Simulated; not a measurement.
One structure in several materials: (110) film, 4 layers, bare. Model cells with vacuum, each cut from its own PBE crystal and relaxed in the symmetry of the start; in-plane lattice held, smallest surface cell. Spin was allowed only where a name says so.

Candidates: Cu (fcc); Au (fcc); Pb (fcc); Al (fcc). No spin-orbit coupling.

Q: Rank these by work function (lowest first), as PBE gives it.

A: Pb (fcc) (3.7 eV), Al (fcc) (4.2 eV), Cu (fcc) (4.4 eV), Au (fcc) (5.0 eV)
